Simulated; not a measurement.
# Effect of holes 1.5×10^21 cm⁻³ on Mg2Ge

Base system: Mg₂Ge in the anti-fluorite structure (space group Fm-3m, No. 225; a = 6.367 Å).

It is then changed as follows: hole doping at 1.5×10^21 cm⁻³ (0.0968 per cell), with a uniform compensating background at fixed cell and a 300 K Fermi–Dirac width.

Level of theory: r2SCAN, PAW, 500 eV (spin-orbit coupling left out). k-mesh 16×16×16 (Γ-centred); smearing 0.0259 eV (Fermi–Dirac).

```json
[
 {"quantity": "gap between the host's bands", "base": "0.44 eV", "changed": "0.50 eV", "shift": "+0.06 eV"},
 {"quantity": "gap character", "base": "indirect, Γ → X", "changed": "indirect, Γ → X", "shift": "–"},
 {"quantity": "valley order (the lowest conduction-band minima on the path, energy above the VBM, named in the base's zone)", "base": "X along ⟨100⟩ 0.44 eV; L along ⟨111⟩ 1.56 eV; Γ 1.67 eV", "changed": "X along ⟨100⟩ 0.50 eV; L along ⟨111⟩ 1.59 eV; Γ 1.69 eV", "shift": "–"},
 {"quantity": "Fermi level relative to the doped band's edge (positive inside the band; to 0.05 eV)", "base": "–", "changed": "+0.30 eV", "shift": "–"}
]
```

Carriers are added with a uniform compensating background; total energy and stress of such cells depend on the potential's zero and are not compared; many-body gap narrowing is missing at this level. No phonon test of stability was made.
